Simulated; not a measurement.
Starting geometry of a relaxation of a model of amorphous Zr₂₀O₄₁Ag₂, as a machine-learned potential (CHGNet) left it. It is a model cell: composition and starting density were chosen by hand, and all elements were melted together.

```xyz
63
Lattice="9.3576 0.0000 0.0000 0.0000 9.3576 0.0000 0.0000 0.0000 9.3576" Properties=species:S:1:pos:R:3 pbc="T T T"
Zr     8.0923     4.0885     2.8311
Zr     1.0057     7.9969     7.8310
Zr     7.2771     7.7899     0.7558
Zr     4.5425     5.5917     2.0699
Zr     9.2836     1.2762     0.0464
Zr     1.1276     6.4181     1.3661
Zr     5.4040     3.2370     6.6387
Zr     5.2070     6.5358     7.8581
Zr     3.0796     1.0247     6.2771
Zr     2.2566     3.1153     1.5247
Zr     5.0896     2.5293     3.2619
Zr     8.5401     7.6629     3.8973
Zr     1.7635     3.5263     4.6505
Zr     2.1210     9.2026     2.9782
Zr     8.5243     1.4386     5.0764
Zr     6.6261     0.0744     7.4169
Zr     5.3121     8.6942     4.2606
Zr     8.5293     5.7774     6.5723
Zr     3.8591     0.3890     0.3522
Zr     2.3141     4.6684     7.9103
O      7.1147     2.1641     3.5206
O      7.3390     0.4594     0.1217
O      7.9797     5.7882     4.6253
O      9.0797     3.3247     4.4562
O      4.8347     1.3380     5.0484
O      9.0983     0.3863     7.5510
O      8.3949     6.2706     1.9093
O      1.6781     1.0525     1.1686
O      2.7448     7.9909     1.2893
O      0.9140     4.5054     2.5354
O      5.7947     6.2376     0.5144
O      1.1866     1.7464     5.7424
O      4.3924     0.3182     2.5741
O      6.7211     4.9258     7.1896
O      5.4280     3.8758     4.8317
O      1.4302     3.0552     8.9090
O      2.9637     6.7255     7.5598
O      0.1082     0.2061     3.6615
O      0.6105     6.0048     8.5782
O      3.4650     4.1240     3.1403
O      1.0004     4.7699     6.2668
O      4.1454     2.3684     1.0954
O      8.5076     2.8882     1.1630
O      2.3519     1.9830     3.4070
O      7.3070     9.0152     5.2231
O      6.8728     8.2669     2.7551
O      3.1505     3.1879     6.2780
O      4.7687     1.3325     7.7229
O      7.1666     1.9944     6.6621
O      5.2869     8.4604     9.0195
O      6.0565     4.2466     2.2847
O      2.7931     5.1581     0.7644
O      2.4871     0.0828     8.0535
O      1.1570     7.2843     3.2416
O      4.6060     6.8781     3.5603
O      4.3966     4.5879     7.9546
O      0.0889     8.2600     0.4386
O      5.2771     8.0344     6.3620
O      0.1825     7.4927     6.0232
O      3.0195     8.8904     4.8438
O      7.4021     7.3523     7.9070
Ag     7.4356     3.9725     9.0347
Ag     2.9708     6.5529     5.2422
```

All values below come from PBE, scalar-relativistic without spin-orbit coupling (plane waves to 420 eV, PAW). Sampling: the zone centre alone; Fermi-Dirac width 0.02 eV; no spin polarisation. The cell may change its shape at fixed volume.

Bonds are counted up to Zr-Zr 3.41 Å, Zr-O 2.64 Å, Zr-Ag 3.30 Å, O-O 1.58 Å, O-Ag 2.53 Å, Ag-Ag 3.19 Å. Two cations that share two anions don't count as bonded, nor two that share one unless they lie closer than Zr-Zr 3.32 Å, Zr-Ag 3.21 Å, Ag-Ag 3.10 Å.

What does the relaxation do?

The energy falls by 21 meV/atom in 20 steps, and the largest force component goes from 0.81 to 0.024 eV/Å. The calculation finished and met its thresholds. Stress components of up to 1.4 GPa stay. Mean coordination at one set of cut-offs (metal atoms count anions alone where O, N, F or Cl are present): Zr 6.70 to 6.50, O 3.39 to 3.27, Ag 2.50 to 2.00.

Which 12 atoms move most, and how (Å, apart from the cell's own change and a common shift)?


```csv
atom,dx,dy,dz
O30,-0.23,-0.60,0.36
Zr1,-0.23,-0.66,0.08
O24,-0.38,-0.20,0.40
O27,0.25,0.39,-0.14
Zr6,0.14,0.41,-0.19
O21,-0.19,-0.28,-0.24
Zr13,-0.32,-0.19,0.14
Zr15,0.03,-0.19,0.34
O44,0.26,0.03,0.19
O57,0.13,0.17,-0.21
Zr2,0.19,-0.02,-0.21
O36,0.18,0.22,-0.02
```
